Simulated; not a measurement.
Take CdTe in the zinc blende structure (space group F-43m, No. 216; a = 6.6186 Å) as the base. Axes: x, y, z lie along the cube axes.

Level of theory: PBE/PAW, scalar-relativistic without spin-orbit coupling, earlier PAW set.

Before the change:

```
Property    Result
--------  --------
Pressure  0.00 GPa
```

It is then changed as follows: tensile biaxial strain of 2.30 % in the plane normal to [110], as in epitaxy on a mismatched substrate; the out-of-plane cell vector and the atoms relax.

Problem. What happens to the pressure and ratio −ε⊥/ε∥?

Solution. The pressure (mean of the normal stresses, compression positive) goes from zero to -0.90 GPa; the ratio −ε⊥/ε∥ is 0.79.

A biaxial case was relaxed in a doubled cell and then solved in the primitive one. No phonon test of stability was made.
